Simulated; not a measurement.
Take W in the bcc (W type) structure (space group Im-3m, No. 229) as the base.

```xyz
1
Lattice="-1.5771 1.5771 1.5771 1.5771 -1.5771 1.5771 1.5771 1.5771 -1.5771" Properties=species:S:1:pos:R:3 pbc="T T T"
W      0.0000     0.0000     0.0000
```

The other end (x = 1) is Cr in the bcc (W type) structure (space group Im-3m, No. 229; non-magnetic): 11.14 Å³/atom, gap zero.

Method: plane-wave PAW DFT at the PBEsol level (unnamed code 420 eV), spin-orbit coupling left out.

For the base:

* **Volume per atom**: 15.69 Å³

The change: a fraction x = 0.75 of the W sites is given to Cr, ordered in a cell of 4 atoms (starting symmetry Cmmm) and fully relaxed.

Starting cell:

```
CELL_PARAMETERS angstrom
     -1.45342     1.45342    -1.45342
      1.45342    -1.45342    -1.45342
     -5.81368    -5.81368     0.00000
ATOMIC_POSITIONS crystal
  Cr 0.00000 0.00000 0.00000
  W  0.50000 0.50000 0.75000
  Cr 0.00000 0.00000 0.50000
  Cr 0.50000 0.50000 0.25000
```

Q: What happens to the volume per atom and mixing energy?

A: The volume per atom drops by 3.21 Å³, from 15.69 Å³ to 12.48 Å³; the mixing energy amounts to +0.11 eV/atom (to 0.01 eV only: unlike meshes or grids).

Each cell is one ordered arrangement of few atoms, which overstates ordering effects compared with a random alloy. No phonon test of stability was made. Starting moments died away, wholly or in part, for x(Cr) = 0.75, 4 atoms, Cmmm and W → Cr; another magnetic solution may exist. All final runs are without spin polarisation. Real Cr is antiferromagnetic at low temperature and ambient pressure, an order that this cell doesn't hold.
